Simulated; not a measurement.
Output of a run (abridged):

```
WARN basis.ecutwfc = 420 eV, the default
WARN dft: RAYON_NUM_THREADS=1 ignored (pool sized by the plan → 1); use --threads N
Pseudopotentials: kind: paw
Pseudopotential: La, paw, valence charge 11
Pseudopotential: B, paw, valence charge 3
Crystal: 14 atoms, lattice volume = 424.624 Å³
Basis set: ecut = 420 eV, 8241 PW (Γ), exchange–correlation on 60×80×240 points (8 copies of the dense FFT grid, shifted against one another)
Bands: 43, of which v1, the nominal top of the filled ones, is band 29 counted from 1 (28 counted from 0)
Symmetry: 4 space group operations
Space group: Pmm2 (ITA 25), of the structure as read, at distance tolerance 7.5e-5 Å
k-points: 9 of 20
Initial density: superposition of atomic densities (neutral atoms: chi_scale 0, normalization atom)
Initial wavefunctions: pseudopotential atomic-orbital guess
Eigensolver: davidson
Functional: x = pbe(κ = 0.804, μ = 0.2195149727645171), c = pbe(β = 0.06672455060314922)
SCF iter   1: F=—  HF=-14383.029894 eV  |F-HF|=—  |Δ(HF+E_count)|=         —  Δρ=5.57e-2  dr2=4.42e1  ethr=3.10e-3  p=0.000 e·Å  D=1.56e-6 V/Å  ΔV_dip=-0.00 eV  dr2_dipole=1.37e-1  V_vac-E_F(+/−)=8.21/8.21 eV  ⟨swp⟩=9.1  Hψ=2337  notcnv=0  defer=7
all-band conjugate gradients solve this SCF's bands
efield: sawtooth ramp at fractional position 0.9500 (placed from the atoms, in the widest stretch of the axis that holds none …
preconditioner: auto → LDOS
SCF iter   2: F=—  HF=-14376.690709 eV  |F-HF|=—  |Δ(HF+E_count)|=    6.34e0  S|Δr|=    0.00e0  Δρ=1.32e-1  dr2=2.17e2  ethr=3.10e-3  p=0.722 e·Å  D=3.08e-1 V/Å  ΔV_dip=-5.22 eV  dr2_dipole=5.36e1  V_vac-E_F(+/−)=2.18/7.40 eV  ⟨swp⟩=9.8  Hψ=2168  [...]
   [... lines left out ...]
SCF iter  13: F=—  HF=-14370.402413 eV  |F-HF|=—  |Δ(HF+E_count)|=   7.03e-5  S|Δr|=    0.00e0  Δρ=8.13e-6  dr2=8.52e-7  ethr=2.13e-8  p=0.377 e·Å  D=1.61e-1 V/Å  ΔV_dip=-2.73 eV  dr2_dipole=2.44e-7  V_vac-E_F(+/−)=2.49/5.22 eV  ⟨swp⟩=2.2  Hψ=617  [...]
SCF iter  14: F=-14370.402413 eV  HF=-14370.402413 eV  |F-HF|=7.60e-8  |Δ(HF+E_count)|=   1.23e-8  S|Δr|=    0.00e0  Δρ=2.59e-6  dr2=9.10e-8  ethr=1.72e-10  p=0.377 e·Å  D=1.61e-1 V/Å  ΔV_dip=-2.73 eV  dr2_dipole=3.60e-8  V_vac-E_F(+/−)=2.49/5.22 eV [...]
WARN: efield: at this solve's end the planar-averaged density reaches 9.73e-5 e/Å³ inside the ramp window [0.8911, 0.1089] (bound 1e-5 e/Å³) …
SCF 1 converged in 14 iterations: F = -14370.402413 eV  dr2 = 9.10e-8
SCF converged after 14 iterations
Stability not checked (fill_not_monotonic)
Free energy (F): -14370.402413 eV
Harris-Foulkes:  -14370.402413 eV  (|F-HF|=7.60e-8)
Internal energy: -14370.403591 eV  (E = F + TS)
E sigma→0 (E₀):  -14370.402806 eV
Entropy (-TS):   0.001178 eV (0.084 meV/atom)
Fermi energy:    1.365467 eV
Step filling:    the computed levels leave a gap of 0.0157 eV = 0.2 smearing widths
Dipole field:    D = 0.160429 V/Å  (p = 0.376466 e·Å, saw-weighted, corrected)
Work function:   Φ+ = withheld (plateau slope 1.2e-2 eV/Å)   Φ− = 5.2191 eV
Levels:          The Fermi level and band energies are counted from a zero that moves with the ramp; work functions are not
Vacuum region:   at the solve's end the planar-averaged density reaches 9.73e-5 e/Å³ inside the ramp window [0.8911, 0.1089] (bound 1e-5 e/Å³)
--- Per-component energies (eV) ---
  E_band       = -471.410708
  E_kinetic    = 930.186825
  E_local      = -15230.032170  (includes V_loc(G=0)·N_el)
  E_nonlocal   = 276.884451
  E_hartree    = 7234.622869
  E_xc         = -665.575072
  E_vxc        = -734.542489  (∫ρ·V_xc dr)
  E_paw        = -11772.627768  (= ΣΔE_a)
  E_vpaw       = -179.307157  (= ΣTr[D̂ρ^β])
  E_aug_tail   = 0.000066  (compensation charges beyond the density's cutoff)
  E_efield     = 0.030198  (sawtooth field / dipole correction)
  E_vefield    = -3.847821  (∫n·V_field dr)
  E_ewald      = 4856.107010
  E_smearing   = 0.001178  (= −TS)
  E_closure    = -0.000000  (closes the sum)
  Σ components = -14370.402413   (vs F -14370.402413, Δ=0.00e0)
--- Forces (eV/Å), atoms counted from 1 ---
  atom   1  La     0.00000000     0.00000000     0.17078315
   [... lines left out ...]
  atom  10  B      0.00000000    -0.18794928     1.39161944
  atom  11  B     -0.19595643    -0.00000000    -0.88765135
  atom  12  B      0.19595643    -0.00000000    -0.88765135
  atom  13  B      0.00000000     0.17402989     0.19663981
  atom  14  B      0.00000000     0.18794928     1.39161944
  max |Σ_I F_I| component: 5.32e-5 eV/Å
--- Band table (eV; the first three rows and the last of 9) ---
  k-point 0: bands = ["-32.0983", "-31.1358", "-16.0452", "-15.7196", "-15.6565", "-15.0711", "-14.9814", "-14.7403", "-13.0365", "-10.3190", "-7.2521", "-6.9655", "-6.1816", "-5.2509", "-5.1541", "-4.9770", "-4.8488", "-3.5802", "-3.5702", [...]
  k-point 1: bands = ["-32.0982", "-31.1357", "-16.0545", "-15.7475", "-15.6555", "-15.1321", "-14.9668", "-14.7391", "-12.8753", "-10.2503", "-7.6009", "-7.0504", "-6.1598", "-5.3279", "-5.0852", "-4.8312", "-4.3264", "-4.2187", "-3.7333", [...]
  k-point 2: bands = ["-32.0981", "-31.1357", "-16.0648", "-15.7736", "-15.6545", "-15.1857", "-14.9537", "-14.7379", "-12.7124", "-10.1908", "-7.7757", "-7.3335", "-5.8005", "-5.4017", "-5.3708", "-4.6128", "-4.6011", "-3.8549", "-3.4679", [...]
  k-point 8: bands = ["-32.0828", "-31.1180", "-15.9929", "-15.9460", "-15.7060", "-15.1483", "-15.0283", "-14.8688", "-12.7870", "-9.8959", "-7.4048", "-7.0716", "-6.9186", "-6.7578", "-5.6790", "-5.2210", "-3.3112", "-3.1014", "-2.8183", [...]
```

The structure:

```xyz
14
Lattice="4.2037 0.0000 0.0000 0.0000 5.9449 0.0000 0.0000 0.0000 16.9914" Properties=species:S:1:pos:R:3 pbc="T T T"
La     0.0000     3.4185     8.0551
La     0.0000     0.4460    10.9914
B      2.1018     2.5264     6.0000
B      2.1018     1.3381     7.1738
B      3.3635     0.4460     8.0551
B      0.8402     0.4460     8.0551
B      2.1018     4.3106     6.0000
B      2.1018     5.4989     7.1738
B      2.1018     5.4989     8.9363
B      2.1018     4.3106    10.1101
B      3.3635     3.4185    10.9914
B      0.8402     3.4185    10.9914
B      2.1018     1.3381     8.9363
B      2.1018     2.5264    10.1101
```

Problem. What input produced this log?

Solution. Other spellings and defaults could give the same log, and not every line can be read from it. The input that was run (DFT, PBE, plane waves, PAW files):

Input:
```yaml
# LaB6
crystal:
  lattice:
    - [4.203687, 0.000000, 0.000000]
    - [0.000000, 5.944911, 0.000000]
    - [0.000000, 0.000000, 16.991400]
  atoms:
    - { symbol: La, position: [0.000000, 0.575030, 0.474069] }
    - { symbol: La, position: [0.000000, 0.075030, 0.646880] }
    - { symbol: B, position: [0.500000, 0.424970, 0.353120] }
    - { symbol: B, position: [0.500000, 0.225090, 0.422202] }
    - { symbol: B, position: [0.800120, 0.075030, 0.474069] }
    - { symbol: B, position: [0.199880, 0.075030, 0.474069] }
    - { symbol: B, position: [0.500000, 0.725090, 0.353120] }
    - { symbol: B, position: [0.500000, 0.924970, 0.422202] }
    - { symbol: B, position: [0.500000, 0.924970, 0.525931] }
    - { symbol: B, position: [0.500000, 0.725090, 0.595013] }
    - { symbol: B, position: [0.800120, 0.575030, 0.646880] }
    - { symbol: B, position: [0.199880, 0.575030, 0.646880] }
    - { symbol: B, position: [0.500000, 0.225090, 0.525931] }
    - { symbol: B, position: [0.500000, 0.424970, 0.595013] }
kpoints:
  mp_grid: { grid: [5, 4, 1] }
hamiltonian:
  xc: pbe
  pseudopotentials: { paw: { folder: ./paw }, kind: paw }
efield:
  axis: 3
  dipole_correction: true
scf:
  occupations: { method: cold, width: 0.0073 Ry }
output:
  forces: true
  eigenvalues: true
```

The starting cell comes from a database of computed structures (which also holds hypothetical and non-ambient phases and stackings), without a prior relaxation at this level. The slab is cut from that crystal through B₆ octahedra, which leaves broken octahedra at both faces, and these unlike faces are unrelaxed. The work function and forces belong to this cut, not to a usual LaB₆ surface. Its lattice was rescaled in the plane by a random factor within 2.5 % of one. Spin polarisation is off, though cut faces can carry moments; the slab shows no gap. Forces in this geometry exceed 1 eV/Å.

The program is a first-principles code.
